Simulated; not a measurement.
## A constructed model of the (100) surface of fcc Cu, a layer of Co in place of the second plane (bottom of the slab: a bare face, its two planes held)

The numbers are results of PBE (plane waves to 420 eV, PAW), not measurements.

Slab: 6 atoms, 9.0 Å thick at the start (thin: gaps and levels are the slab's own); k 15x15x1, smearing 0.1 eV, dipole-corrected; 2 atoms held, the rest relaxed; held to the start's symmetry, so lower structures may exist; spin-polarised, ending with about 1.7 μB a cell; orders that need a larger cell were not tried, no spin-orbit, no U. It is one candidate, not shown to be the stable structure of the face.

```
Quantity                                               Value
-----------------------------  -----------------------------
work function of the top face                        4.47 eV
energy released by relaxation                       0.010 eV
magnetic moment of the cell                          1.66 μB
cost                           around 4 core-minutes (rough)
```
